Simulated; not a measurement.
Start from CdS in the wurtzite structure (space group P6_3mc, No. 186).

```
CELL_PARAMETERS angstrom
      4.16356     0.00000     0.00000
     -2.08178     3.60575     0.00000
      0.00000     0.00000     6.76722
ATOMIC_POSITIONS crystal
  Cd 0.66667 0.33333 0.00099
  Cd 0.33333 0.66667 0.50099
  S  0.66667 0.33333 0.62421
  S  0.33333 0.66667 0.12421
```

The other end (x = 1) is ZnS in the wurtzite structure (space group P6_3mc, No. 186): 19.59 Å³/atom, gap 2.78 eV.

The values are results of r2SCAN (PAW; 500 eV plane waves; without spin-orbit coupling), not measurements.

Before the change:

* **Band gap**: 1.63 eV
* **Valence-band top at Γ**: 0.00, 0.00, -0.04 eV
* **Volume per atom**: 25.40 Å³

The change: Zn replaces 66.7 % of the Cd, ordered in a cell of 12 atoms (starting symmetry Cm) and fully relaxed.

Starting cell:

```yaml
crystal:
  lattice:
    - [-3.94009, 0.00000, 0.00000]
    - [1.97004, -3.41221, -6.40401]
    - [0.00000, -6.82443, 6.40401]
  atoms:
    - { symbol: Zn, position: [0.44411, 0.88823, 0.88922] }
    - { symbol: Zn, position: [0.77745, 0.55490, 0.55589] }
    - { symbol: Zn, position: [0.11078, 0.22156, 0.22255] }
    - { symbol: Cd, position: [0.72189, 0.44378, 0.94477] }
    - { symbol: Zn, position: [0.05523, 0.11045, 0.61144] }
    - { symbol: Cd, position: [0.38856, 0.77712, 0.27811] }
    - { symbol: S, position: [0.23637, 0.47275, 0.09696] }
    - { symbol: S, position: [0.56971, 0.13942, 0.76363] }
    - { symbol: S, position: [0.90304, 0.80608, 0.43029] }
    - { symbol: S, position: [0.84749, 0.69497, 0.81918] }
    - { symbol: S, position: [0.18082, 0.36164, 0.48585] }
    - { symbol: S, position: [0.51415, 0.02830, 0.15251] }
```

Q: Predict the new band gap, valence-band top at Γ and volume per atom.

A: The band gap grows by 0.51 eV (1.63 eV → 2.14 eV); the valence-band top at Γ (three highest levels, from the VBM) becomes 0.00, -0.05, -0.19 eV (base: 0.00, 0.00, -0.04 eV); the volume per atom falls by 3.99 Å³ to 21.41 Å³.

These are small ordered cells, not random alloys; other orderings at the same x differ. Stability against distortions was not tested.
